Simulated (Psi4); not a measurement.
Psi4 1.11, unrestricted BP86/def2-svp: Fe(Br)(fmdH)(OH2)2 ([OH2]->[Fe]1(<-[OH2])([Br])[NH]C=[NH]->1), charge 0, multiplicity 5, 14 atoms. The geometry is a generated start, not checked to be a minimum at this level.

```json
{
  "task": "energy",
  "method": "bp86",
  "basis": "def2-svp",
  "memory": "3 GB",
  "maxiter": "100",
  "keys_of_the_molecule_block": "symmetry c1",
  "scf_type": "df (default)",
  "e_convergence": "1e-06 (default)",
  "d_convergence": "1e-06 (default)",
  "dft_radial_points": "75 (default)",
  "dft_spherical_points": "302 (default)",
  "basis_functions": "168",
  "grid_points": "299926"
}
```

```xyz
14

Fe     0.2898    -0.4494    -0.7778
Br     1.9172    -1.3118    -2.0559
C      0.8815     0.7626     1.4920
N      0.4532    -0.4714     1.5807
N      0.6036     1.4375     0.4008
H      1.4393     1.2305     2.3191
H      0.7584    -0.9483     2.4231
H      0.9730     2.3807     0.3987
O     -1.1630     0.8768    -2.1409
H     -0.6650     1.3437    -2.8182
H     -1.5202     1.5391    -1.5412
O     -1.4456    -1.9234    -0.0576
H     -1.3385    -1.6184     0.8543
H     -1.1837    -2.8483    -0.0768
```

Charge 0 and multiplicity 5 are set for this test and not shown to be the ground state.

With the defaults (guess = auto, which took SAD, scf_initial_accelerator = adiis, diis_max_vecs = 10, diis = true, damping_percentage = 0, level_shift = 0, level_shift_cutoff = 0.01, soscf = false, soscf_start_convergence = 0.01) it converges in 42 SCF iterations. One run each on 2 threads, with these changes:
- diis_max_vecs = 6
- soscf = true, soscf_start_convergence = 0.1
- damping_percentage = 20
- level_shift = 0.5, level_shift_cutoff = 0.001
- scf_initial_accelerator = ediis
- scf_initial_accelerator = none
- guess = core
- scf_initial_accelerator = none, diis = false, damping_percentage = 60
- diis_max_vecs = 3

### Question
Name the settings that don't reach the solution of the defaults.

### Answer
No convergence: guess = core; scf_initial_accelerator = none; diis_max_vecs = 3; scf_initial_accelerator = none, diis = false, damping_percentage = 60 (the run ends without SCF convergence in 100 iterations). The rest reach the solution of the defaults.

```tsv
setting	SCF iterations	JK calls	end
level_shift = 0.5, level_shift_cutoff = 0.001	29	30	same solution
the defaults	42	43	same solution
scf_initial_accelerator = ediis	42	43	same solution
damping_percentage = 20	44	45	same solution
diis_max_vecs = 6	45	46	same solution
soscf = true, soscf_start_convergence = 0.1	82	263	same solution
guess = core	100	100	no convergence
scf_initial_accelerator = none	100	101	no convergence
diis_max_vecs = 3	100	101	no convergence
scf_initial_accelerator = none, diis = false, damping_percentage = 60	100	101	no convergence
```

An SOSCF iteration holds several JK calls; a Hückel guess adds calls on atoms. 1 further run of the study ended by our limits or in an error and is left out.
